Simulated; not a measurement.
Lattice constant a of diamond and zinc-blende semiconductors: PBEsol against PBE

unnamed code (plane waves, PAW); cells keep the symmetry of their structure type. The program is a plane-wave DFT code; potentials: the later of its two PAW sets. Static lattice, each level relaxed to under 0.1 GPa.

Here x stands for PBE a and y for PBEsol less PBE.

```csv
solid,PBE a (Å),PBEsol less PBE (Å)
C,3.572,-0.018
AlN,4.403,-0.026
GaN,4.548,-0.050
BAs,4.809,-0.041
ZnS,5.443,?
GaAs,5.744,-0.086
InAs,6.186,-0.099
MgTe,6.509,-0.070
```

### Question
Fit y against x with a straight line, and predict the withheld value at x = 5.443.

### Answer
With u = x - 5.1, the rows have u = -1.5280, -0.6970, -0.5520, -0.2910, 0.6440, 1.0860, 1.4090. Means: u 0.010143, y -0.0557. About the means, the sum of products is -0.17242 and the sum of squares of u is 6.7887; the slope is their ratio. Least squares gives y = -0.0555 - 0.02540·u. Residuals (row less fit): -0.0013, 0.0118, -0.0085, 0.0071, -0.0141, -0.0159, 0.0213; standard error 0.0153 (degrees of freedom: 5). The slope is -0.0254 with a standard error of 0.0059. At the withheld row, u = 0.3430, so y = -0.0555 - 0.02540 × 0.3430 = -0.0642 Å. The calculation gives -0.087 Å, 0.0228 Å below the prediction (28.1 % of the range of y in the table). The row lies between fitted rows. From the scatter of the fitted rows alone, a prediction at this place has a standard error of 0.0165 Å, so the miss is 1.4 times that.

AlN is here a metastable form; wurtzite is the usual one. GaN is here a metastable form; wurtzite is the usual one. MgTe stands in this structure, whereas wurtzite is the usual form. The rows are a random draw from the solids of this series computed here; series whose standard error about the line passes 12 to 30 % of the range of y, or with no trend, aren't shown in this form.
